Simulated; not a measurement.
Starting geometry of a relaxation of a model of amorphous Sn$_{24}$O$_{24}$, as a machine-learned potential (CHGNet) left it. It is a model cell: composition and starting density were chosen by hand, and all elements were melted together.

```yaml
crystal:
  lattice:
    - [9.96703, 0.00000, 0.00000]
    - [0.00000, 9.96703, 0.00000]
    - [0.00000, 0.00000, 9.96703]
  atoms:
    - { symbol: Sn, position: [0.66725, 0.85831, 0.35292] }
    - { symbol: Sn, position: [0.27470, 0.04599, 0.85128] }
    - { symbol: Sn, position: [0.64292, 0.13509, 0.65309] }
    - { symbol: Sn, position: [0.93878, 0.89650, 0.78383] }
    - { symbol: Sn, position: [0.35968, 0.34498, 0.62624] }
    - { symbol: Sn, position: [0.12233, 0.56481, 0.63949] }
    - { symbol: Sn, position: [0.60423, 0.93717, 0.00398] }
    - { symbol: Sn, position: [0.60840, 0.40299, 0.90779] }
    - { symbol: Sn, position: [0.49384, 0.48044, 0.32731] }
    - { symbol: Sn, position: [0.81411, 0.48454, 0.45829] }
    - { symbol: Sn, position: [0.95324, 0.85923, 0.41670] }
    - { symbol: Sn, position: [0.07460, 0.04106, 0.12376] }
    - { symbol: Sn, position: [0.63247, 0.66007, 0.67139] }
    - { symbol: Sn, position: [0.71428, 0.61751, 0.12530] }
    - { symbol: Sn, position: [0.24817, 0.71919, 0.18772] }
    - { symbol: Sn, position: [0.38929, 0.16020, 0.28352] }
    - { symbol: Sn, position: [0.38076, 0.74190, 0.86071] }
    - { symbol: Sn, position: [0.33866, 0.78868, 0.52429] }
    - { symbol: Sn, position: [0.88466, 0.24527, 0.86516] }
    - { symbol: Sn, position: [0.77748, 0.18105, 0.25931] }
    - { symbol: Sn, position: [0.27105, 0.41849, 0.01442] }
    - { symbol: Sn, position: [0.10014, 0.39716, 0.31823] }
    - { symbol: Sn, position: [0.94641, 0.58973, 0.93957] }
    - { symbol: Sn, position: [0.03447, 0.15774, 0.54816] }
    - { symbol: O, position: [0.66824, 0.20307, 0.86169] }
    - { symbol: O, position: [0.99352, 0.68724, 0.75596] }
    - { symbol: O, position: [0.37058, 0.60379, 0.00973] }
    - { symbol: O, position: [0.01704, 0.55385, 0.45261] }
    - { symbol: O, position: [0.14102, 0.52794, 0.15498] }
    - { symbol: O, position: [0.09771, 0.94565, 0.92239] }
    - { symbol: O, position: [0.31001, 0.23473, 0.45697] }
    - { symbol: O, position: [0.33982, 0.61437, 0.35738] }
    - { symbol: O, position: [0.75718, 0.65243, 0.33265] }
    - { symbol: O, position: [0.88777, 0.36783, 0.28762] }
    - { symbol: O, position: [0.56349, 0.32137, 0.60606] }
    - { symbol: O, position: [0.81642, 0.44771, 0.83806] }
    - { symbol: O, position: [0.58772, 0.79328, 0.16589] }
    - { symbol: O, position: [0.85380, 0.19733, 0.65859] }
    - { symbol: O, position: [0.04359, 0.95123, 0.60243] }
    - { symbol: O, position: [0.87058, 0.07478, 0.10610] }
    - { symbol: O, position: [0.31218, 0.88244, 0.72767] }
    - { symbol: O, position: [0.06753, 0.86669, 0.23976] }
    - { symbol: O, position: [0.38942, 0.91408, 0.98761] }
    - { symbol: O, position: [0.41126, 0.63003, 0.68501] }
    - { symbol: O, position: [0.38410, 0.35343, 0.19444] }
    - { symbol: O, position: [0.55216, 0.78190, 0.51160] }
    - { symbol: O, position: [0.91277, 0.07571, 0.39342] }
    - { symbol: O, position: [0.58483, 0.77134, 0.85244] }
```

Calculation: PBE, scalar-relativistic without spin-orbit coupling (plane waves to 420 eV, PAW). Sampling: the zone centre alone; Fermi-Dirac width 0.02 eV; no spin polarisation. The cell may change its volume, not its shape.

Bonds are counted up to Sn-Sn 3.06 Å, Sn-O 2.50 Å, O-O 1.58 Å. Two cations that share two anions don't count as bonded, nor two that share one unless they lie closer than Sn-Sn 2.97 Å.

Q: What does the relaxation do?

A: The energy falls by 78 meV/atom in 55 steps, and the largest force component goes from 0.87 to 0.022 eV/Å. The calculation finished and met its thresholds. The volume changes by +7.1 %, to 1060.5 Å³ (the energy change holds a step of up to some meV/atom where a fresh plane-wave basis is taken at the new cell). Stress components of up to 0.6 GPa stay. Mean coordination at one set of cut-offs (metal atoms count anions alone where O, N, F or Cl are present): Sn 2.88 to 2.88, O 2.88 to 2.88.

Q: Which 6 atoms move most, and how (Å, apart from the cell's own change and a common shift)?

A: 
```
atom     dx     dy     dz
----  -----  -----  -----
O41   -0.92  -1.29   0.20
O31    0.79  -1.06  -0.41
O40    0.82   1.00   0.09
Sn2   -0.37  -0.74  -0.81
Sn5   -0.03  -0.73  -0.73
Sn6   -0.38   0.33   0.69
```
